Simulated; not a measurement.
Surface energy of the (10-10) surface of wurtzite InN in its 1x1 cell (cut with top plane In + N, bottom plane In + N), outermost plane spacing 1.03 Å in the ideal cut, worked from total energies, which count from the potentials' own zero.

All values below come from r2SCAN, at the PBE geometry (plane waves to 500 eV, PAW).

Model: 20-atom slab, In10N10, 13.4 Å thick at the start, 7x5x1 mesh, Fermi-Dirac 0.025 eV, dipole correction, single point; on the structure that PBE left under its start's symmetry; no spin, no spin-orbit, no U.

| quantity | value |
|---|---|
| slab, In10N10 | -59964.5752 eV |
| bulk cell, In2N2, on the slab's in-plane mesh | -11993.6348 eV |
| area of one face | 20.723 Å² |

Question: What surface energy follows, as the mean over the slab's two faces?

Answer: the slab holds N = 5 bulk cells, so E(slab) − N·E(bulk) = 3.599 eV. Divided by 2A = 41.45 Å² this is 86.8 meV/Å², and with 1 eV/Å² = 16.02 J/m², γ = 1.39 J/m².
